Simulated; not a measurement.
The parent structure is Bi$_{2}$Te$_{3}$ in the Bi2Te3 type structure (space group R-3m, No. 166; a = 4.387 Å, c = 30.286 Å (hexagonal axes)).

Modification: a free-standing slab of 1 layer (5 atoms, 5 a layer) is cut normal to the stacking axis, with 15 Å of vacuum and the in-plane cell relaxed.

Levels (PAW): PBE-D3(BJ) (420 eV, no spin-orbit coupling); PBE+SOC (420 eV, with spin-orbit coupling).

The geometry is relaxed with PBE-D3(BJ).

PBE-D3(BJ) smallest direct gap: 1.31 eV
PBE-D3(BJ) band gap: 1.06 eV
PBE-D3(BJ) electron mass: 0.093 mₑ (at Γ)

**Question.** What does PBE+SOC give at this geometry for the smallest direct gap, band gap and electron mass?

**Answer.** The smallest direct gap drops by 0.95 eV (1.31 eV → 0.36 eV); the band gap decreases by 0.81 eV (1.06 eV → 0.25 eV); the electron mass (in plane) becomes 0.076 mₑ (at Γ) (PBE-D3(BJ): 0.093 mₑ (at Γ)).

Single points use the geometry relaxed with PBE-D3(BJ). Differences between runs with and without spin-orbit coupling are approximate. Spin-orbit coupling, missing from the scalar runs, can matter with Bi and Te. Effective masses come from finite differences of ±0.01 Å⁻¹. Stability against distortions was not tested. A zero or small gap of Bi2Te3 can be the functional's error rather than a property of the material.
